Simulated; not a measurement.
Relaxation of the outer planes of the (11-21) surface of graphite in its 1x1 cell, outermost plane spacing 0.61 Å in the ideal cut.

All values below come from PBE with D3(BJ) dispersion (plane waves to 420 eV, PAW).

Model: 34-atom slab, 9.7 Å thick at the start (thin: gaps and levels are the slab's own), 9x6x1 mesh, Fermi-Dirac 0.1 eV, dipole correction, all atoms relaxed; no symmetry held; no spin, no spin-orbit, no U.

| plane | atoms | bulk spacing to the next (Å) | relaxed spacing (Å) | change (%) | rumpling (Å) |
|---|---|---|---|---|---|
| 1 | 2 C | 0.606 | 0.600 | -1.0 | 0.00 |
| 2 | 2 C | 0.606 | 0.507 | -16.4 | 0.00 |
